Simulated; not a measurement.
diamond-type C, (110) cell, strained to BN +1.0% (held in plane at the lattice of BN strained by +1 %): strain +2.50 and +2.50 % in plane, -0.29 % along the normal after relaxing.

```xyz
4
Lattice="2.5887 0.0000 0.0000 0.0000 3.6609 0.0000 0.0000 0.0000 2.5183" Properties=species:S:1:pos:R:3 pbc="T T T"
C      0.0000     0.0001     0.0000
C      1.2943     0.9152     0.0000
C      1.2943     1.8305     1.2591
C      0.0000     2.7456     1.2591
```

Values marked by level come from PBE (plane waves to 420 eV, PAW); r2SCAN (plane waves to 500 eV, PAW); HSE06 (plane waves to 420 eV, PAW). Geometries and values that name no level are of the first. Spin–orbit coupling is left out; PBE gaps are too small against experiment. Its k-point mesh 12×9×12, Fermi–Dirac width 0.01 eV. HSE06 ran on meshes of its own (8×6×8); its edges and gaps are taken over the mesh and over extra points off it, mostly where PBE has its edges.

All levels ran on one geometry.

```
level      mesh  gap (eV)  valence edge over the mean potential (eV)  conduction edge (eV)
------  -------  --------  -----------------------------------------  --------------------
PBE     12×9×12      3.84                                      10.47                 14.32
r2SCAN  12×9×12      4.04                                      10.45                 14.49
HSE06     8×6×8      4.98                                       9.86                 14.84
```
